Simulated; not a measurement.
System: antifluorite K2O. Method: PBEsol-D3(BJ) (PAW).

Settings: plane-wave cutoff 520 eV, 10×10×10 k mesh, Fermi–Dirac smearing 0.01 eV, scalar-relativistic PAW data made under PBE.

A third-order Birch–Murnaghan fit to the energies gives V0 = 19.971 Å³/atom, B0 = 35.7 GPa, B′ = 4.5.

```tsv
V (Å³/atom)	P (GPa)
18.773	?
19.173	?
19.572	?
19.972	0.000
20.371	-0.677
20.770	-1.282
21.170	-1.824
```

Q: Estimate the withheld pressures from this fit; the answers are the runs' own values.

A: 
- 18.773, P (GPa): 2.543
- 19.173, P (GPa): 1.599
- 19.572, P (GPa): 0.755

The formula P = (3/2) B0 (x^(7/3) − x^(5/3)) [1 + (3/4)(B′ − 4)(x^(2/3) − 1)] with x = V0/V meets the computed pressures within 0.01 GPa when these rounded values are put in.

Measured, for comparison: equilibrium volume per atom 22.26 Å³/atom (temperature not stated, no zero-point or thermal correction; as tabulated in Syrotyuk et al. (2015), arXiv:1510.06546). Computed (rounded) less measured: equilibrium volume per atom -10.3 %.

Static lattice: no zero-point or thermal effects.

The program is an electronic-structure code.
